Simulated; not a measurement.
composition GaSi15, cell Ga4Si60, held well above this temperature first [in the run: it was liquid; mean temperature 1917 K (target 1840 K)]; MD at a mean temperature of 1917 K and a mean pressure of 0.0 GPa, 7.1 ps sampled (in preparation the cell's shape was held), k-points: one point, (1/4, 1/4, 1/4), no spin polarisation or spin-orbit coupling.

Prepared at the same level. The solute's share, one atom in sixteen, is far above doping levels in devices. On the run's last frame a denser k-mesh moved the forces by 0.098 eV/Å rms, the static pressure by 0.09 GPa and the free energy by 2 meV/atom, which is about how far such values are converged. Warnings of the run: stress scf threshold loose, symmetry auto disabled.

Question: What is the computed Ga-Si-Si angle (at the middle Si, neighbours counted within 3.54 Å for Ga-Si and 3.38 Å for Si-Si); density (unnamed code with PBE)?

Answer: 
- Ga-Si-Si angle = mean 99°, spread 33°, with a broad, nearly flat maximum from about 60° to 100°
- density = 2.62 g/cm³
